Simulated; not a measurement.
## A computed series for hypothetical P6_3/mmc GeS2: element substitutions

Consider GeS₂ in the 2H-MoS2 type structure (space group P6_3/mmc, No. 194; a = 3.4275 Å, c = 10.6216 Å; a hypothetical phase, not in the database extracts checked; layered, stacked along the Cartesian z axis).

Each row replaces one element on all its sites; cell and atoms are relaxed.

Calculations: PBE-D3(BJ) (PAW, scalar-relativistic without spin-orbit coupling), earlier PAW set.

**Question.** Only one of these has a band gap. Which?
A) S → Se
B) Ge → Re
C) S → I

**Answer.** C, S → I. Computed: S → Se: zero; Ge → Re: zero; S → I: 1.43 eV

Spin-orbit coupling, missing from the scalar runs, can matter with I. No phonon test of stability was made. As relaxed here, GeSe2, ReS2 and GeI2 are hypothetical phases, not in the database extracts checked. The final runs are not spin-polarised. The cell of ReS2 changed shape markedly on relaxing, but it kept P6_3/mmc and six S neighbours around each Re. Real ReS2 has a distorted layered structure and is a semiconductor, so the zero gap belongs to the undistorted phase only. ReS2 has a high density of states at the Fermi level and may be magnetic at this level.
